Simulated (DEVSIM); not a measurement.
Structure: TiN/HfO2/n-GaAs capacitor, at 300 K.

```csv
layer (left to right),material,thickness (nm),Nd (cm⁻³)
1,HfO2,6.50,-
2,GaAs,1400,2.2e17
```

Metal gate on the left, work function 4.7 eV. Fixed charge at the semiconductor interface -2e11 cm⁻² (in units of +e); no interface traps.

This is a model device: material constants are rounded textbook-type values typed into the input, and sizes, dopings and lifetimes were drawn at random. Values at 300 K.

```csv
parameter,HfO2,GaAs
gap (eV),5.7,1.424
affinity (eV),2.5,4.07
permittivity,22,12.9
Nc (cm⁻³),-,4.7e17
Nv (cm⁻³),-,9e18
```

Simulated with DEVSIM: 1D Poisson equation in equilibrium, Boltzmann statistics, complete ionisation; no quantum confinement or tunnelling. Metal contacts follow the ideal Schottky-Mott rule: no Fermi-level pinning, no interface dipoles.

### Question
Give the band bending (positive: bands bend down) and minority sheet density.

### Answer

```
Vg (V)  ψs (V)  minority carriers (cm⁻²)
------  ------  ------------------------
-0.9    -1.389                    4.1e11
-0.6    -1.122                     < 1e8
-0.3    -0.836                     < 1e8
0       -0.552                     < 1e8
0.3     -0.274                     < 1e8
0.6     -0.015                     < 1e8
```
